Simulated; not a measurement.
# MgS, response to strain

The parent structure is MgS in the rock salt structure (space group Fm-3m, No. 225; a = 5.203 Å). Axes: x, y, z lie along the cube axes.

Strains are applied to the cell and any free atomic positions relax; under biaxial strain the out-of-plane vector relaxes too.

Level of theory: r2SCAN, PAW, 500 eV (without spin-orbit coupling).

Notes on the quantities. energy relative to the base: free energy F.

```json
[
 {"change": "base", "smallest direct gap": "4.64 eV", "energy relative to the base": "0 meV/atom", "electron mass": "0.53 mₑ along k, 0.31 mₑ across (at X)"},
 {"change": "biaxial strain −3.00 %, plane normal [001], relaxed out of plane", "smallest direct gap": "4.88 eV", "energy relative to the base": "+19 meV/atom", "electron mass": "0.50 mₑ along k, 0.31 mₑ across (at X)"},
 {"change": "biaxial strain −2.50 %, plane normal [001], relaxed out of plane", "smallest direct gap": "4.84 eV", "energy relative to the base": "[?]", "electron mass": "0.51 mₑ along k, 0.31 mₑ across (at X)"},
 {"change": "biaxial strain −2.00 %, plane normal [001], relaxed out of plane", "smallest direct gap": "4.80 eV", "energy relative to the base": "+8.1 meV/atom", "electron mass": "0.51 mₑ along k, 0.31 mₑ across (at X)"},
 {"change": "biaxial strain −1.50 %, plane normal [001], relaxed out of plane", "smallest direct gap": "[?]", "energy relative to the base": "+4.5 meV/atom", "electron mass": "0.51 mₑ along k, 0.30 mₑ across (at X)"},
 {"change": "biaxial strain −1.00 %, plane normal [001], relaxed out of plane", "smallest direct gap": "[?]", "energy relative to the base": "+1.9 meV/atom", "electron mass": "0.52 mₑ along k, 0.31 mₑ across (at X)"},
 {"change": "biaxial strain −0.50 %, plane normal [001], relaxed out of plane", "smallest direct gap": "4.68 eV", "energy relative to the base": "+0.5 meV/atom", "electron mass": "0.52 mₑ along k, 0.30 mₑ across (at X)"}
]
```

Some entries are withheld; estimate them.


- biaxial strain −2.50 %, plane normal [001], relaxed out of plane, energy relative to the base: +13 meV/atom
- biaxial strain −1.50 %, plane normal [001], relaxed out of plane, smallest direct gap: 4.76 eV
- biaxial strain −1.00 %, plane normal [001], relaxed out of plane, smallest direct gap: 4.72 eV

Masses are band curvatures over ±0.01 Å⁻¹ around the edge. Along k means along the line from Γ to the band edge. Gaps are Kohn–Sham eigenvalue differences; semilocal functionals usually give less than the measured gap. Stability against distortions was not tested.
